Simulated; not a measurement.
A working input for RbEu3F10 (Fm-3m, 28 atoms in the cell) (DFT, PBEsol, plane waves, default PAW files made with PBE):

Input:
```yaml
crystal:
  lattice:
    - [0.000000, 5.802376, 5.802376]
    - [5.802376, 0.000000, 5.802376]
    - [5.802376, 5.802376, 0.000000]
  atoms:
    - { symbol: Rb, position: [0.250000, 0.250000, 0.250000] }
    - { symbol: Rb, position: [0.750000, 0.750000, 0.750000] }
    - { symbol: Eu, position: [0.760200, 0.239800, 0.239800], spin: 7.0 }
    - { symbol: Eu, position: [0.239800, 0.760200, 0.239800], spin: 7.0 }
    - { symbol: Eu, position: [0.239800, 0.760200, 0.760200], spin: 7.0 }
    - { symbol: Eu, position: [0.760200, 0.239800, 0.760200], spin: 7.0 }
    - { symbol: Eu, position: [0.239800, 0.239800, 0.760200], spin: 7.0 }
    - { symbol: Eu, position: [0.760200, 0.760200, 0.239800], spin: 7.0 }
    - { symbol: F, position: [0.110700, 0.110700, 0.110700] }
    - { symbol: F, position: [0.332100, 0.889300, 0.889300] }
    - { symbol: F, position: [0.110700, 0.110700, 0.667900] }
    - { symbol: F, position: [0.889300, 0.332100, 0.889300] }
    - { symbol: F, position: [0.667900, 0.110700, 0.110700] }
    - { symbol: F, position: [0.889300, 0.889300, 0.889300] }
    - { symbol: F, position: [0.110700, 0.667900, 0.110700] }
    - { symbol: F, position: [0.889300, 0.889300, 0.332100] }
    - { symbol: F, position: [0.830800, 0.500000, 0.500000] }
    - { symbol: F, position: [0.830800, 0.500000, 0.169200] }
    - { symbol: F, position: [0.500000, 0.830800, 0.169200] }
    - { symbol: F, position: [0.500000, 0.830800, 0.500000] }
    - { symbol: F, position: [0.169200, 0.500000, 0.500000] }
    - { symbol: F, position: [0.500000, 0.169200, 0.500000] }
    - { symbol: F, position: [0.500000, 0.169200, 0.830800] }
    - { symbol: F, position: [0.169200, 0.500000, 0.830800] }
    - { symbol: F, position: [0.169200, 0.830800, 0.500000] }
    - { symbol: F, position: [0.500000, 0.500000, 0.830800] }
    - { symbol: F, position: [0.500000, 0.500000, 0.169200] }
    - { symbol: F, position: [0.830800, 0.169200, 0.500000] }
basis:
  ecutwfc: 420.0
kpoints:
  mp_grid: { grid: [3, 3, 3] }
hamiltonian:
  xc: pbesol
  pseudopotentials: { kind: paw }
magnetization:
  spin_polarized: true
scf:
  occupations: { method: fermi_dirac, width: 0.136 }
output:
  forces: true
  eigenvalues: true
  stress: true
```

The run converged in 14 iterations: free energy E − TS (on the zero of these files) -74474.2551 eV; Fermi level (on the code's own zero) 7.00 eV; pressure 5.78 GPa; largest force (vector length) 0.280 eV/Å; size of the cell's spin moment 36.00 μB. Each of these slips is then made, one at a time:

(1)
```diff
-  lattice:
+  cell:
```

(2)
```diff
-  mp_grid: { grid: [3, 3, 3] }
+  mp_grid: { grid: [1, 1, 1] }
```

Problem. Predict the outcome of each change.

Solution. 
(1) A keyword that the program does not know. The program stopped before any SCF iteration.
```
Error: YAML parse error: error: line 2 column 3: unknown field `cell`, expected one of checkpoint, saddle_side, structure_sha256, lattice, periodic, space_group, setting, atoms, reduce_to_primitive, conventional_axes, supercell, defects, symmetry, host
 --> <input>:2:3
  |
1 | crystal:
2 |   cell:
  |   ^ unknown field `cell`, expected one of check [...]
```

(2) A single k-point for a cell that comes out metallic at this level, with partly filled Eu f bands at the Fermi level (the real fluoride is an insulator). The run converged in 13 iterations without an error; against the sound input the free energy goes down by 2.7 meV/atom, the pressure goes from 5.78 to 5.67 GPa, the largest force goes from 0.280 to 0.238 eV/Å and the size of the net moment stays at 1.29 μB/atom.

The starting cell comes from a database of published, mostly measured structures (it also holds non-ambient and calculated ones), without a prior relaxation at this level. Its lattice was rescaled by a random factor within 2.5 % of one. The magnetic order is the one reached from the typed start; others were not searched systematically. With U or open f shells several self-consistent states can exist. The f electrons are in the valence without U or exact exchange, which can misplace them near the Fermi level. Spin-orbit terms, which matter for f shells, are left out. In the base run, with a pressure of about 6 GPa the cell is away from its equilibrium volume at this level. The program's pressure includes its estimate of the finite-basis (Pulay) stress.

Left out of this page: 3 runs of the series with a known weakness of the program.
